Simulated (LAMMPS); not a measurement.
Symmetric tilt boundaries about [1-10] in Cu (fcc) at 0 K, each the lowest of many starting structures.

Level of theory: classical force field (static), pair style eam/alloy, file CuNi.eam.alloy; code LAMMPS.

```tsv
rotation (°)	energy	Σ	excess volume	plane
20.0	0.677 J/m²	33	0.24 Å	(118)
22.8	0.663 J/m²	51	0.23 Å	(117)
26.5	0.708 J/m²	19	0.24 Å	(116)
38.9	0.633 J/m²	9	0.16 Å	(114)
44	0.501 J/m²	57	0.33 Å	(227)
55.9	0.385 J/m²	41	0.12 Å	(338)
70.5	0.609 J/m²	3	0.10 Å	(112)
86.6	0.642 J/m²	17	0.10 Å	(223)
89.4	0.644 J/m²	99	0.10 Å	(7 7 10)
97.1	0.547 J/m²	57	0.01 Å	(445)
99.4	0.495 J/m²	43	0.00 Å	(556)
109	0.022 J/m²	3	0.01 Å	(111)
121	0.515 J/m²	33	0.24 Å	(554)
130	0.720 J/m²	11	0.22 Å	(332)
136	0.828 J/m²	57	0.26 Å	(774)
141	0.833 J/m²	9	0.23 Å	(221)
148	0.850 J/m²	27	0.21 Å	(552)
153	0.843 J/m²	19	0.22 Å	(331)
162	0.783 J/m²	83	0.24 Å	(992)
```

Caution (rows 20.0; 22.8; 44; 55.9): under three starts came within 2% of the lowest energy, so a lower structure may have been missed.
